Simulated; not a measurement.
# Worked example: self-consistent single point of I (Cmce, 4 atoms in the cell) in the unnamed code

Computed with PBE, PAW files (plane waves; the unnamed code).

Input as run:

Unnamed-code input:
```yaml
crystal:
  lattice:
    - [2.340634, -3.552485, 0.000000]
    - [2.340634, 3.552485, 0.000000]
    - [0.000000, 0.000000, 9.567767]
  atoms:
    - { symbol: I, position: [0.846000, 0.846000, 0.883000] }
    - { symbol: I, position: [0.654000, 0.654000, 0.383000] }
    - { symbol: I, position: [0.346000, 0.346000, 0.617000] }
    - { symbol: I, position: [0.154000, 0.154000, 0.117000] }
basis:
  ecutwfc: 30.9 Ry
kpoints:
  mp_grid: { grid: [7, 7, 3] }
hamiltonian:
  xc: pbe
  pseudopotentials: { paw: { folder: ./paw }, kind: paw }
scf:
  occupations: { method: gaussian, width: 0.0037 Ry }
output:
  forces: true
  eigenvalues: true
  stress: true
```

Log, with long lists cut:

```
WARN dft: RAYON_NUM_THREADS=1 ignored (pool sized by the plan → 1); use --threads N
Pseudopotentials: kind: paw
Pseudopotential: I, paw, valence charge 17
Crystal: 4 atoms, lattice volume = 159.113 Å³
Basis set: ecut = 420.4159175005146 eV, 3103 PW (Γ), exchange–correlation on 60×60×128 points (8 copies of the dense FFT grid, shifted against one another)
Bands: 41, of which v1, the nominal top of the filled ones, is band 34 counted from 1 (33 counted from 0)
Symmetry: 8 space group operations
Space group: Cmce (ITA 64), of the structure as read, at distance tolerance 5.4e-5 Å
k-points: 32 of 147
Initial density: superposition of atomic densities (chi_scale 0.1, normalization cell)
Initial wavefunctions: pseudopotential atomic-orbital guess
Eigensolver: davidson
Functional: x = pbe(κ = 0.804, μ = 0.2195149727645171), c = pbe(β = 0.06672455060314922)
SCF iter   1: F=—  HF=-30051.979804 eV  |F-HF|=—  |Δ(HF+E_count)|=         —  Δρ=2.23e-2  dr2=6.75e-1  ethr=3.10e-3  ⟨swp⟩=9.3  Hψ=6370  notcnv=0  defer=8
all-band conjugate gradients solve this SCF's bands
preconditioner: auto → Resta (q_TF=auto, 2.368 Å⁻¹)
SCF iter   2: F=—  HF=-30051.820074 eV  |F-HF|=—  |Δ(HF+E_count)|=   1.60e-1  Δρ=1.20e-2  dr2=2.00e-1  ethr=9.92e-4  ⟨swp⟩=2.6  Hψ=1758  notcnv=0  defer=68
SCF iter   3: F=—  HF=-30051.762618 eV  |F-HF|=—  |Δ(HF+E_count)|=   5.75e-2  Δρ=1.20e-3  dr2=1.77e-3  ethr=2.95e-4  ⟨swp⟩=3.2  Hψ=2008  notcnv=0  defer=68
SCF iter   4: F=—  HF=-30051.763894 eV  |F-HF|=—  |Δ(HF+E_count)|=   1.28e-3  Δρ=5.06e-4  dr2=3.85e-4  ethr=2.61e-6  ⟨swp⟩=3.2  Hψ=2554  notcnv=0  defer=65
SCF iter   5: F=—  HF=-30051.764153 eV  |F-HF|=—  |Δ(HF+E_count)|=   2.59e-4  Δρ=1.10e-4  dr2=2.09e-5  ethr=5.66e-7  ⟨swp⟩=2.0  Hψ=1699  notcnv=0  defer=65
SCF iter   6: F=—  HF=-30051.764177 eV  |F-HF|=—  |Δ(HF+E_count)|=   2.43e-5  Δρ=3.40e-5  dr2=2.00e-6  ethr=3.07e-8  ⟨swp⟩=2.0  Hψ=1708  notcnv=0  defer=65
SCF iter   7: F=—  HF=-30051.764180 eV  |F-HF|=—  |Δ(HF+E_count)|=   2.71e-6  Δρ=1.19e-5  dr2=1.74e-7  ethr=2.94e-9  ⟨swp⟩=3.0  Hψ=2381  notcnv=0  defer=65
SCF iter   8: F=-30051.764180 eV  HF=-30051.764180 eV  |F-HF|=4.93e-9  |Δ(HF+E_count)|=   2.84e-8  Δρ=2.75e-6  dr2=1.04e-8  ethr=1.47e-10  ⟨swp⟩=14.8  Hψ=6462  notcnv=0
SCF 1 converged in 8 iterations: F = -30051.764180 eV  dr2 = 1.04e-8
SCF converged after 8 iterations
Free energy (F): -30051.764180 eV
Harris-Foulkes:  -30051.764180 eV  (|F-HF|=4.93e-9)
Internal energy: -30051.764180 eV  (E = F + TS)
E sigma→0 (E₀):  -30051.764180 eV
Fermi energy:    6.457385 eV
--- Per-component energies (eV) ---
  E_band       = -1533.892237
  E_kinetic    = 637.447160
  E_local      = -8630.351424  (includes V_loc(G=0)·N_el)
  E_nonlocal   = 454.094352
  E_hartree    = 3873.970520
  E_xc         = -432.993435
  E_vxc        = -445.634954  (∫ρ·V_xc dr)
  E_paw        = -19125.386159  (= ΣΔE_a)
  E_vpaw       = -1297.381751  (= ΣTr[D̂ρ^β])
  E_aug_tail   = -0.009920  (compensation charges beyond the density's cutoff)
  E_ewald      = -6828.535274
  E_smearing   = -0.000000  (= −TS)
  E_closure    = -0.000000  (closes the sum)
  Σ components = -30051.764180   (vs F -30051.764180, Δ=0.00e0)
--- Forces (eV/Å), atoms counted from 1 ---
  atom   1  I     -0.54280149     0.00000000    -0.89016782
  atom   2  I      0.54280149    -0.00000000    -0.89016782
  atom   3  I     -0.54280149     0.00000000     0.89016782
  atom   4  I      0.54280149    -0.00000000     0.89016782
  max |Σ_I F_I| component: 1.11e-16 eV/Å
--- Stress (GPa, compression-positive) ---
        2.703837       0.000000       0.000000
        0.000000       1.871278       0.000000
        0.000000       0.000000       4.926619
  P = ⅓ Tr σ = 3.1672 GPa (31.672 kbar)
  The stress holds the Pulay correction. Without it, at fixed plane waves, as pw.x and ABINIT print it: P = 3.1529 GPa
--- Band table (eV; the first three rows and the last of 32) ---
  k-point 0: bands = ["-39.1819", "-39.1771", "-39.0600", "-39.0571", "-39.0565", "-39.0510", "-39.0223", "-39.0190", "-38.9970", "-38.9965", "-38.9628", "-38.9623", "-38.7096", "-38.7092", "-38.7079", "-38.7070", "-38.7066", "-38.7061", "-38.7035", [...]
  k-point 1: bands = ["-39.1808", "-39.1784", "-39.0591", "-39.0577", "-39.0554", "-39.0526", "-39.0214", "-39.0197", "-38.9969", "-38.9967", "-38.9627", "-38.9624", "-38.7095", "-38.7093", "-38.7077", "-38.7072", "-38.7064", "-38.7062", "-38.7032", [...]
  k-point 2: bands = ["-39.1817", "-39.1773", "-39.0599", "-39.0572", "-39.0563", "-39.0513", "-39.0222", "-39.0192", "-38.9969", "-38.9966", "-38.9627", "-38.9623", "-38.7096", "-38.7092", "-38.7077", "-38.7069", "-38.7065", "-38.7061", "-38.7035", [...]
  k-point 31: bands = ["-39.1807", "-39.1783", "-39.0589", "-39.0575", "-39.0555", "-39.0527", "-39.0214", "-39.0197", "-38.9969", "-38.9966", "-38.9626", "-38.9622", "-38.7090", "-38.7088", "-38.7076", "-38.7072", "-38.7062", "-38.7060", [...]
```

The run converged in 8 iterations.

The starting cell has typed, rounded lattice constants, without a prior relaxation at this level. Its lattice was rescaled by a random factor within 2.5 % of one. Spin-orbit coupling is off. With a pressure of about 3 GPa the cell is away from its equilibrium volume at this level. Forces in this geometry exceed 1 eV/Å. The unnamed code's pressure includes its estimate of the finite-basis (Pulay) stress.
